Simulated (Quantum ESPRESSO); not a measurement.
## Quantum ESPRESSO run on Cs₂O (R-3m, 3 atoms in the cell): self-consistent single point

Level of theory: PBEsol, GBRV 1.5 ultrasoft (PBESOL) pseudopotentials (plane waves; Quantum ESPRESSO).

Input as run:

```fortran
&control
 calculation = 'scf',
 prefix = 'Cs2O',
 outdir = './out',
 pseudo_dir = './',
 verbosity = 'high',
 tprnfor = .true.,
 tstress = .true.,
/
&system
 ibrav = 5,
 A = 6.790194779,
 cosAB = 0.80356957141,
 nat = 3,
 ntyp = 2,
 ecutwfc = 40,
 ecutrho = 200,
 occupations = 'smearing',
 smearing = 'cold',
 degauss = 0.0073499,
/
&electrons
 conv_thr = 1.0d-9,
/
ATOMIC_SPECIES
Cs   132.9055  cs_pbesol_v1.uspp.F.UPF
O     15.9990  o_pbesol_v1.2.uspp.F.UPF
ATOMIC_POSITIONS crystal
Cs    0.256000000    0.256000000    0.256000000
Cs    0.744000000    0.744000000    0.744000000
O     0.000000000    0.000000000    0.000000000
K_POINTS automatic
9 9 9  0 0 0
```

Output (repeated stretches shortened):

```
     G-vector sticks info
     --------------------
     sticks:   dense  smooth     PW     G-vecs:    dense   smooth      PW
     Sum        1549    1245    399                31967    22861    4095

     bravais-lattice index     =            5
     lattice parameter (alat)  =      12.8316  a.u.
     unit-cell volume          =     670.0916 (a.u.)^3
     number of atoms/cell      =            3
     number of atomic types    =            2
     number of electrons       =        24.00
     number of Kohn-Sham states=           16
     kinetic-energy cutoff     =      40.0000  Ry
     charge density cutoff     =     200.0000  Ry
     scf convergence threshold =      1.0E-09
     mixing beta               =       0.7000
     number of iterations used =            8  plain     mixing
     Exchange-correlation= SLA  PW   PSX  PSC
                           (   1   4  10   8   0   0   0)

     crystal axes: (cart. coord. in units of alat)
               a(1) = (   0.313393  -0.180938   0.932227 )
               a(2) = (   0.000000   0.361875   0.932227 )
               a(3) = (  -0.313393  -0.180938   0.932227 )

     reciprocal axes: (cart. coord. in units 2 pi/alat)
               b(1) = (  1.595441 -0.921128  0.357567 )
               b(2) = (  0.000000  1.842256  0.357567 )
               b(3) = ( -1.595441 -0.921128  0.357567 )

     ./cs_pbesol_v1.uspp.F.UPF
     Pseudo is Ultrasoft + core correction, Zval =  9.0
     Using radial grid of  905 points,  6 beta functions with:
     Q(r) pseudized with  6 coefficients,  rinner =    1.500   1.500   1.500
                                                       1.500   1.500

     ./o_pbesol_v1.2.uspp.F.UPF
     Pseudo is Ultrasoft + core correction, Zval =  6.0
     Using radial grid of  737 points,  5 beta functions with:
     Q(r) pseudized with  8 coefficients,  rinner =    0.900   0.900   0.900
                                                       0.900   0.900

     atomic species   valence    mass     pseudopotential
     Cs                9.00   132.90550     Cs( 1.00)
     O                 6.00    15.99900     O ( 1.00)

     12 Sym. Ops., with inversion, found

     point group D_3d (-3m)
     there are  6 classes
   Cartesian axes

     site n.     atom                  positions (alat units)
         1        Cs     tau(   1) = (   0.0000000  -0.0000000   0.7159500  )
         2        Cs     tau(   2) = (   0.0000000  -0.0000000   2.0807297  )
         3        O      tau(   3) = (   0.0000000   0.0000000   0.0000000  )

   Crystallographic axes

     site n.     atom                  positions (cryst. coord.)
         1        Cs     tau(   1) = (  0.2560000  0.2560000  0.2560000  )
         2        Cs     tau(   2) = (  0.7440000  0.7440000  0.7440000  )
         3        O      tau(   3) = (  0.0000000  0.0000000  0.0000000  )

     number of k points=    85  Marzari-Vanderbilt smearing, width (Ry)=  0.0073
                       cart. coord. in units 2pi/alat
        k(    1) = (   0.0000000   0.0000000   0.0000000), wk =   0.0027435
        k(    2) = (  -0.1772712  -0.1023476   0.0397297), wk =   0.0164609
        k(    3) = (  -0.3545423  -0.2046951   0.0794593), wk =   0.0164609
   [... 82 lines left out ...]

     Dense  grid:    31967 G-vectors     FFT dimensions: (  60,  60,  60)

     Smooth grid:    22861 G-vectors     FFT dimensions: (  54,  54,  54)

     Initial potential from superposition of free atoms

     starting charge      23.9245, renormalised to      24.0000

     Self-consistent Calculation

     iteration #  1     ecut=    40.00 Ry     beta= 0.70
     Davidson diagonalization with overlap

---- Real-time Memory Report at c_bands before calling an iterative solver
           153 MiB given to the printing process from OS
            99 MiB allocation reported by mallinfo(arena+hblkhd)
------------------
     ethr =  1.00E-02,  avg # of iterations =  2.8

     total energy              =    -157.29812021 Ry
     estimated scf accuracy    <       1.43502779 Ry

     iteration #  2     ecut=    40.00 Ry     beta= 0.70
     Davidson diagonalization with overlap

---- Real-time Memory Report at c_bands before calling an iterative solver
           220 MiB given to the printing process from OS
           110 MiB allocation reported by mallinfo(arena+hblkhd)
------------------
     ethr =  5.98E-03,  avg # of iterations =  3.5

     total energy              =    -155.71817393 Ry
     estimated scf accuracy    <      18.06352023 Ry

     iteration #  3     ecut=    40.00 Ry     beta= 0.70
     Davidson diagonalization with overlap

---- Real-time Memory Report at c_bands before calling an iterative solver
           220 MiB given to the printing process from OS
           111 MiB allocation reported by mallinfo(arena+hblkhd)
------------------
     ethr =  5.98E-03,  avg # of iterations =  4.1

     total energy              =    -158.15642793 Ry
     estimated scf accuracy    <       0.34046831 Ry

   [... 8 blocks of this kind left out ...]

     iteration # 12     ecut=    40.00 Ry     beta= 0.70
     Davidson diagonalization with overlap

---- Real-time Memory Report at c_bands before calling an iterative solver
           226 MiB given to the printing process from OS
           116 MiB allocation reported by mallinfo(arena+hblkhd)
------------------
     ethr =  5.36E-10,  avg # of iterations =  5.3

     total energy              =    -158.10514934 Ry
     estimated scf accuracy    <          8.7E-09 Ry

     iteration # 13     ecut=    40.00 Ry     beta= 0.70
     Davidson diagonalization with overlap

---- Real-time Memory Report at c_bands before calling an iterative solver
           226 MiB given to the printing process from OS
           116 MiB allocation reported by mallinfo(arena+hblkhd)
------------------
     ethr =  3.64E-11,  avg # of iterations =  4.0

     End of self-consistent calculation

          k = 0.0000 0.0000 0.0000 (  2845 PWs)   bands (ev):

   -15.4766 -15.1187  -8.4119  -2.7973  -1.7786  -1.7786  -1.5235  -1.5235
    -1.3629   5.1764   5.5031   5.5031   7.1950   9.7073  10.8574  10.8574

     occupation numbers
     1.0000   1.0000   1.0000   1.0000   1.0000   1.0000   1.0000   1.0000
     1.0000   1.0000   1.0000   1.0000   0.0000   0.0000   0.0000   0.0000

          k =-0.1773-0.1023 0.0397 (  2842 PWs)   bands (ev):

   -15.4519 -15.1158  -8.4273  -2.7945  -1.9188  -1.8130  -1.5806  -1.5530
    -1.4012   5.2949   5.4598   5.5549   7.5685   9.7297  10.6173  10.9661

     occupation numbers
     1.0000   1.0000   1.0000   1.0000   1.0000   1.0000   1.0000   1.0000
     1.0000   1.0000   1.0000   1.0000   0.0000   0.0000   0.0000   0.0000

   [... 83 blocks of this kind left out ...]

     the Fermi energy is     6.7587 ev

!    total energy              =    -158.10514934 Ry
     estimated scf accuracy    <          5.0E-10 Ry
     smearing contrib. (-TS)   =      -0.00000000 Ry
     internal energy E=F+TS    =    -158.10514934 Ry

     The total energy is F=E-TS. E is the sum of the following terms:
     one-electron contribution =     -30.91937070 Ry
     hartree contribution      =      27.12346510 Ry
     xc contribution           =     -67.45734938 Ry
     ewald contribution        =     -86.85189436 Ry

     convergence has been achieved in  13 iterations

     Forces acting on atoms (cartesian axes, Ry/au):

     atom    1 type  1   force =    -0.00000000   -0.00000000    0.00691452
     atom    2 type  1   force =    -0.00000000    0.00000000   -0.00691452
     atom    3 type  2   force =     0.00000000    0.00000000    0.00000000

     Total force =     0.009779     Total SCF correction =     0.000034

          total   stress  (Ry/bohr**3)                   (kbar)     P=       -8.92
  -0.00007768   0.00000000  -0.00000000          -11.43        0.00       -0.00
   0.00000000  -0.00007768  -0.00000000            0.00      -11.43       -0.00
  -0.00000000  -0.00000000  -0.00002665           -0.00       -0.00       -3.92

   JOB DONE.
```

The run converged in 13 iterations.

The starting cell comes from a database of published, mostly measured structures (it also holds non-ambient and calculated ones), without a prior relaxation at this level.

Cost on one core of a shared machine: roughly 5 min.
